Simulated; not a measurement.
Response to strain in ScAl3

Consider ScAl3 in the Cu3Au type structure (space group Pm-3m, No. 221; a = 4.107 Å; relaxed with 0.1 eV smearing). Axes: x, y, z lie along the cube axes.

Strains are applied to the cell and any free atomic positions relax; under biaxial strain the out-of-plane vector relaxes too; under stress the whole cell relaxes.

Levels (PAW): PBE (420 eV, without spin-orbit coupling); r2SCAN (500 eV, scalar-relativistic without spin-orbit coupling).

The base cell above is that of PBE; each level relaxes its own structures.

Notes on the quantities. energy relative to the base: free energy F.

| case | energy relative to the base, PBE | energy relative to the base, r2SCAN |
|---|---|---|
| biaxial strain +0.93 %, plane normal [001], relaxed out of plane | +1.8 meV/atom | +2.0 meV/atom |
| biaxial strain −2.33 %, plane normal [110], relaxed out of plane | +12 meV/atom | +14 meV/atom |
| uniaxial strain ε_xx = +1.66 % | +2.6 meV/atom | +2.8 meV/atom |
| uniaxial stress, 3 GPa tension along x | +3.1 meV/atom | +2.7 meV/atom |
| strain tensor (xx, yy, zz, yz, xz, xy) = (+1.56, −0.67, −0.86, +1.08, −1.63, −0.76) % | +9.3 meV/atom | +10 meV/atom |

The two levels differ by at most about 1.2 meV/atom. Near ties aside, they put the cases in the same order.

Stability under load was not tested beyond the relaxation. The final runs are not spin-polarised.
